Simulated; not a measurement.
Consider a (111) superlattice of 2 double layers of ZnS and 7 of ZnSe (both in the zinc blende type), in-plane lattice that of ZnS; the cell holds Zn9S2Se7.

Method: PBE (plane waves to 420 eV, PAW). No spin–orbit coupling; PBE gaps are too small against experiment. Its k-point mesh 9×9×1, Fermi–Dirac width 0.01 eV.

**Question.** Predict its period and gap.

**Answer.** The period comes out as 30.21 Å and the in-plane lattice vector is 3.849 Å. The strain of bulk ZnSe held on this lattice, in plane and along the normal is -5.04 %, then +3.24 % and the PBE gap of the superlattice over the mesh and listed points off it comes out as 1.14 eV.
